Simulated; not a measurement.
Reference: YIr2 (Fd-3m), PBEsol, DFPT electron-phonon coupling, linearised Boltzmann equation (plane waves, PAW, scalar-relativistic); geometry: relaxed with this functional, without spin-orbit coupling.

```yaml
crystal:
  lattice:
    - [0.00000, 3.74644, 3.74644]
    - [3.74644, 0.00000, 3.74644]
    - [3.74644, 3.74644, 0.00000]
  atoms:
    - { symbol: Y, position: [0.50000, 0.50000, 0.50000] }
    - { symbol: Y, position: [0.75000, 0.75000, 0.75000] }
    - { symbol: Ir, position: [0.62500, 0.12500, 0.12500] }
    - { symbol: Ir, position: [0.12500, 0.12500, 0.62500] }
    - { symbol: Ir, position: [0.12500, 0.62500, 0.12500] }
    - { symbol: Ir, position: [0.12500, 0.12500, 0.12500] }
```

| Quantity | Value |
|---|---|
| resistivity at 300 K | 71 μΩ·cm |

Problem. Replace Y by La on the same sites and relax. What happens?

Solution. LaIr2 (Fd-3m): volume per atom 17.5 to 18.6 Å³; resistivity at 300 K falls (71 μΩ·cm to 51 μΩ·cm).

Problem. Swap Ir for Al, keeping the structure type. How do these values move?

Solution. YAl2 (Fd-3m): volume per atom 17.5 to 19.8 Å³; resistivity at 300 K falls (71 μΩ·cm to 34 μΩ·cm).

Problem. Swap Ir for Ni, keeping the structure type. How do these values move?

Solution. YNi₂ (Fd-3m): volume per atom 17.5 to 14.7 Å³; resistivity at 300 K falls (71 μΩ·cm to 23 μΩ·cm).

Moves up to 15 % count as about the same. Metals; harmonic phonons alone scatter; means over directions. Halving the electron mesh moves these values by up to 10 %; q meshes are mostly untested. Some of the runs warned that the eigensolver left states short of its tolerance. Spin-orbit coupling is left out.

Formula and space group known from diffraction (Crystallography Open Database), not checked to be the room-temperature form: LaIr2 (Fd-3m), YIr2 (Fd-3m), YNi2 (Fd-3m). Treated as nonmagnetic (a ferromagnetic start lost its moment, other orders weren't tried): YNi2 (Fd-3m). The missing spin-orbit coupling matters most for LaIr2 (Fd-3m), YIr2 (Fd-3m).
